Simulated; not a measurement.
```xyz
24
Lattice="3.9412 0.0000 0.0000 0.0000 3.9412 0.0000 0.0000 0.0000 37.2160" Properties=species:S:1:pos:R:3 pbc="T T T"
Y      0.0000     0.0000     0.2492
As     1.9706     1.9706     0.4620
Y      1.9706     1.9706     3.3508
As     0.0000     0.0000     3.2816
Y      0.0000     0.0000     6.2568
As     1.9706     1.9706     6.2788
Y      1.9706     1.9706     9.2279
As     0.0000     0.0000     9.2059
Y      0.0000     0.0000    12.1338
As     1.9706     1.9706    12.2030
Y      1.9706     1.9706    15.2355
As     0.0000     0.0000    15.0226
Ag     0.0000     0.0000    17.5773
Br     1.9706     1.9706    18.3361
Ag     1.9706     1.9706    21.8383
Br     0.0000     0.0000    21.5753
Ag     0.0000     0.0000    24.6009
Br     1.9706     1.9706    24.8186
Ag     1.9706     1.9706    28.0998
Br     0.0000     0.0000    27.8820
Ag     0.0000     0.0000    30.8624
Br     1.9706     1.9706    31.1254
Ag     1.9706     1.9706    35.1234
Br     0.0000     0.0000    34.3646
```

Method: PBE (plane waves to 420 eV, PAW). Scalar-relativistic, without spin–orbit coupling. Its k-point mesh 9×9×1, Fermi–Dirac width 0.05 eV.

Question: This cell holds two materials in layers. Name them, and give the strains, in plane and along the normal, of each one's bulk when held on this in-plane lattice and relaxed along the normal.

Answer: A hypothetical (001) superlattice of 6 layers of YAs and 6 of AgBr (both built in the rock salt type), in-plane lattice that of BaO; the cell holds Y6As6Ag6Br6. On relaxing, the AgBr layer at each interface has moved towards the YAs and away from the rest of the AgBr, which is thus no longer plain strained rock salt. The strains below are those of the separate bulk crystals.
```
Property                                                                                 Value
-----------------------------------------------------------------------  ---------------------
strain of bulk YAs held on this lattice, in plane and along the normal   -4.31 %, then +1.20 %
strain of bulk AgBr held on this lattice, in plane and along the normal  -4.56 %, then +6.85 %
```
